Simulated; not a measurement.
## A self-consistent single point of the (001) slab of SrC2 (cut from a parent of space group no. 15; 6 atoms in the cell) with the unnamed code

Computed with LDA (PW92), default PAW files made with PBE (plane waves; the unnamed code).

This input was run:

Unnamed-code input:
```yaml
# SrC2
crystal:
  lattice:
    - [4.187931, 0.000000, 0.000000]
    - [-2.368304, 3.771965, 0.000000]
    - [0.000000, 0.000000, 20.592879]
  atoms:
    - { symbol: C, position_ang: [-0.356016, 1.633197, 10.725677] }
    - { symbol: C, position_ang: [0.061739, 0.811512, 9.867202] }
    - { symbol: C, position_ang: [1.562178, 2.837570, 13.592886] }
    - { symbol: C, position_ang: [-0.036827, 3.379104, 6.999993] }
    - { symbol: Sr, position_ang: [1.862760, 0.229113, 12.159292] }
    - { symbol: Sr, position_ang: [2.030894, 2.215596, 8.433587] }
basis:
  ecutwfc: 420.0
kpoints:
  mp_grid: { grid: [6, 6, 1] }
hamiltonian:
  xc: lda
  pseudopotentials: { kind: paw }
scf:
  occupations: { method: fermi_dirac, width: 0.01 }
output:
  forces: true
  eigenvalues: true
  stress: true
```

Log, with long lists cut:

```
WARN dft: RAYON_NUM_THREADS=1 ignored (pool sized by the plan → 1); use --threads N
Pseudopotentials: kind: paw
Pseudopotential: C, paw, valence charge 4
Pseudopotential: Sr, paw, valence charge 10
Crystal: 6 atoms, lattice volume = 325.300 Å³
Basis set: ecut = 420 eV, 6293 PW (Γ)
Bands: 24, of which v1, the nominal top of the filled ones, is band 18 counted from 1 (17 counted from 0)
Symmetry: 2 space group operations
Space group: P-1 (ITA 2), of the structure as read, at distance tolerance 6.9e-5 Å
k-points: 20 of 36
PAW frozen core: C, regenerated for the run's functional, and the local potential with it
PAW frozen core: Sr, regenerated for the run's functional, and the local potential with it
Initial density: superposition of atomic densities (neutral atoms: chi_scale 0, normalization atom), corrected by the library's trained network
Initial wavefunctions: pseudopotential atomic-orbital guess
Eigensolver: davidson
Functional: x = slater, c = lda
SCF iter   1: F=—  HF=-7847.024167 eV  |F-HF|=—  |Δ(HF+E_count)|=         —  Δρ=9.23e-3  dr2=2.73e-1  ethr=1.77e-3  ⟨swp⟩=13.8  Hψ=3971  notcnv=0
all-band conjugate gradients solve this SCF's bands
preconditioner: auto → LDOS
SCF iter   2: F=—  HF=-7847.035956 eV  |F-HF|=—  |Δ(HF+E_count)|=   1.18e-2  Δρ=1.69e-2  dr2=5.17e-1  ethr=7.60e-4  ⟨swp⟩=2.0  Hψ=733  notcnv=0
SCF iter   3: F=—  HF=-7846.994104 eV  |F-HF|=—  |Δ(HF+E_count)|=   4.19e-2  Δρ=5.51e-3  dr2=1.09e-1  ethr=7.60e-4  ⟨swp⟩=1.0  Hψ=480  notcnv=0
SCF iter   4: F=—  HF=-7846.984353 eV  |F-HF|=—  |Δ(HF+E_count)|=   9.75e-3  Δρ=3.14e-3  dr2=5.67e-2  ethr=3.03e-4  ⟨swp⟩=1.0  Hψ=480  notcnv=0
SCF iter   5: F=—  HF=-7846.979214 eV  |F-HF|=—  |Δ(HF+E_count)|=   5.14e-3  Δρ=2.66e-3  dr2=3.02e-2  ethr=1.58e-4  ⟨swp⟩=2.0  Hψ=520  notcnv=0
SCF iter   6: F=—  HF=-7846.976542 eV  |F-HF|=—  |Δ(HF+E_count)|=   2.67e-3  Δρ=1.62e-3  dr2=1.08e-2  ethr=8.39e-5  ⟨swp⟩=2.4  Hψ=613  notcnv=0
SCF iter   7: F=—  HF=-7846.975829 eV  |F-HF|=—  |Δ(HF+E_count)|=   7.14e-4  Δρ=7.76e-4  dr2=3.77e-3  ethr=3.00e-5  ⟨swp⟩=2.2  Hψ=536  notcnv=0
SCF iter   8: F=—  HF=-7846.975525 eV  |F-HF|=—  |Δ(HF+E_count)|=   3.04e-4  Δρ=5.23e-4  dr2=1.09e-3  ethr=1.05e-5  ⟨swp⟩=3.0  Hψ=677  notcnv=0
SCF iter   9: F=—  HF=-7846.975380 eV  |F-HF|=—  |Δ(HF+E_count)|=   1.46e-4  Δρ=2.12e-4  dr2=2.77e-4  ethr=3.02e-6  ⟨swp⟩=1.2  Hψ=484  notcnv=0
SCF iter  10: F=—  HF=-7846.975369 eV  |F-HF|=—  |Δ(HF+E_count)|=   1.04e-5  Δρ=8.04e-5  dr2=2.28e-5  ethr=7.70e-7  ⟨swp⟩=2.1  Hψ=561  notcnv=0
SCF iter  11: F=—  HF=-7846.975592 eV  |F-HF|=—  |Δ(HF+E_count)|=   2.23e-4  Δρ=3.00e-5  dr2=3.38e-6  ethr=6.33e-8  ⟨swp⟩=2.0  Hψ=563  notcnv=0
SCF iter  12: F=—  HF=-7846.975594 eV  |F-HF|=—  |Δ(HF+E_count)|=   1.55e-6  Δρ=1.78e-5  dr2=8.65e-7  ethr=9.40e-9  ⟨swp⟩=1.3  Hψ=488  notcnv=0
SCF iter  13: F=—  HF=-7846.975594 eV  |F-HF|=—  |Δ(HF+E_count)|=   1.20e-7  Δρ=8.74e-6  dr2=1.64e-7  ethr=2.40e-9  ⟨swp⟩=1.1  Hψ=484  notcnv=0
SCF iter  14: F=-7846.975594 eV  HF=-7846.975594 eV  |F-HF|=9.21e-9  |Δ(HF+E_count)|=   3.37e-8  Δρ=3.86e-6  dr2=4.75e-8  ethr=2.78e-10  ⟨swp⟩=6.4  Hψ=2085  notcnv=0
SCF 1 converged in 14 iterations: F = -7846.975594 eV  dr2 = 4.75e-8
SCF converged after 14 iterations
Free energy (F): -7846.975594 eV
Harris-Foulkes:  -7846.975594 eV  (|F-HF|=9.21e-9)
Internal energy: -7846.967996 eV  (E = F + TS)
E sigma→0 (E₀):  -7846.971795 eV
Entropy (-TS):   -0.007597 eV (-1.266 meV/atom)
Fermi energy:    -1.955351 eV
--- Per-component energies (eV) ---
  E_band       = -485.816270
  E_kinetic    = 809.717209
  E_local      = -12217.824669  (includes V_loc(G=0)·N_el)
  E_nonlocal   = 528.508532
  E_hartree    = 5522.364671
  E_xc         = -518.392785
  E_vxc        = -540.349080  (∫ρ·V_xc dr)
  E_paw        = -5556.186466  (= ΣΔE_a)
  E_vpaw       = -110.597680  (= ΣTr[D̂ρ^β])
  E_aug_tail   = 0.000019  (compensation charges beyond the density's cutoff)
  E_ewald      = 3584.005892
  E_core_change = 0.839601  (= ΣΔE_core)
  E_smearing   = -0.007597  (= −TS)
  E_closure    = -0.000000  (closes the sum)
  Σ components = -7846.975594   (vs F -7846.975594, Δ=0.00e0)
--- Forces (eV/Å), atoms counted from 1 ---
  atom   1  C      0.04479847    -0.00596641     0.07227529
  atom   2  C     -0.04479847     0.00596641    -0.07227529
  atom   3  C     -0.02374268    -0.10503567    -0.69181325
  atom   4  C      0.02374268     0.10503567     0.69181325
  atom   5  Sr     0.00158515     0.04772944     0.12361134
  atom   6  Sr    -0.00158515    -0.04772944    -0.12361134
  max |Σ_I F_I| component: 0.00e0 eV/Å
--- Stress (GPa, compression-positive) ---
       -2.649954      -0.167420      -0.055302
       -0.167420      -2.830914      -0.255981
       -0.055302      -0.255981      -1.989527
  P = ⅓ Tr σ = -2.4901 GPa (-24.901 kbar)
  The stress holds the Pulay correction. Without it, at fixed plane waves, as pw.x and ABINIT print it: P = -2.5673 GPa
--- Band table (eV; the first three rows and the last of 20) ---
  k-point 0: bands = ["-36.1184", "-36.1127", "-18.3602", "-18.1760", "-18.1237", "-18.1160", "-18.0793", "-18.0637", "-15.0548", "-10.1025", "-10.0662", "-6.2776", "-4.6051", "-4.5305", "-4.2945", "-2.1899", "-2.0206", "-1.8137", "-1.7592", [...]
  k-point 1: bands = ["-36.1154", "-36.1104", "-18.3444", "-18.1809", "-18.1375", "-18.1335", "-18.1245", "-18.1087", "-15.0294", "-10.0312", "-10.0112", "-6.3347", "-4.8850", "-4.4400", "-4.1202", "-2.2677", "-2.1299", "-1.8836", "-1.8122", [...]
  k-point 2: bands = ["-36.1090", "-36.1060", "-18.3546", "-18.2446", "-18.2028", "-18.1539", "-18.1486", "-18.1351", "-14.9879", "-9.9070", "-9.8938", "-6.4575", "-5.0940", "-4.5069", "-3.8068", "-2.4648", "-2.3682", "-1.9956", "-1.8531", [...]
  k-point 19: bands = ["-36.1068", "-36.1023", "-18.4359", "-18.3436", "-18.2283", "-18.1369", "-18.1140", "-18.0957", "-14.9734", "-9.8343", "-9.8291", "-6.5653", "-5.0111", "-4.4272", "-3.8963", "-2.4724", "-2.4367", "-1.9864", "-1.8432", [...]
```

The run converged in 14 iterations.

The starting cell comes from a database of computed structures (which also holds hypothetical and non-ambient phases and stackings), without a prior relaxation at this level. The slab is cut from that crystal, and its faces are unrelaxed. The cut splits C₂ dimers: each face ends in single C atoms (atoms 3 and 4), while atoms 1 and 2 remain a bonded pair, so this is not a natural termination of the carbide. Its lattice was rescaled by up to half a per cent. Spin polarisation is off, though cut faces can carry moments; the slab shows no gap.
